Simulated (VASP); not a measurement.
Mg2Sn: transverse stress against strain

Mg2Sn (antifluorite, Fm-3m, 26.327 Å³/atom and stress up to 0.01 GPa in the relaxed cell, cube axes along x, y and z) under a strain ε along a cube axis (axis z), the other axes held. PBE in VASP (plane waves, PAW), 480 eV, 8×8×8 Γ-centred mesh, Methfessel-Paxton smearing 0.10 eV; ions are relaxed, or left where forces stay under 0.02 eV/Å, within the symmetry of each cell. Stress is positive for a compressed cell.

Here s stands for strain and y for stress xx.

| strain (%) | stress xx (GPa) |
|---|---|
| -1.50 | 0.36 |
| -1.00 | 0.21 |
| -0.50 | 0.13 |
| 0.00 | 0.00 |
| 0.50 | -0.18 |
| 1.00 | -0.30 |
| 1.50 | -0.42 |
| 3.00 | ? |

Using a straight line, estimate the missing y at s = 3.00 from the other rows, showing the fit.

Means: s 0, y -0.029. About the means, the sum of products is -1.8350 and the sum of squares of s is 7.0000; the slope is their ratio. Least squares gives y = -0.029 - 0.2621·s. Residuals (row less fit): -0.004, -0.023, 0.028, 0.029, -0.020, -0.009, 0.002; standard error 0.023 (degrees of freedom: 5). The slope gives the elastic constant C12 = 26.2 ± 0.9 GPa (± standard error of the fit, which holds the terms cut off). At the withheld row, y = -0.029 - 0.2621 × 3.0 = -0.815 GPa. The calculation gives -0.75 GPa, 0.065 GPa above the prediction (5.9 % of the range of y in the table). The row lies outside the fitted rows, so this is an extrapolation. From the scatter of the fitted rows alone, a prediction at this place has a standard error of 0.036 GPa, so the miss is 1.8 times that.

A polynomial of degree 2 through the 12 other runs of the series gives -0.74 there, so most of the miss is curvature that the fit leaves out. This level leaves no gap over 0.05 eV at strain -1.50, -1.00, -0.50, 0.00, 0.50, 1.00, 1.50, 3.00 %. Rows are the converged runs of the series near zero and its far end, less any whose ions stayed unrelaxed beside relaxed ones; series whose fitted rows scatter by over a few per cent of the range, as at a crossing or softening among them, aren't shown in this form. Most that stay on the fit to the last digits aren't either.
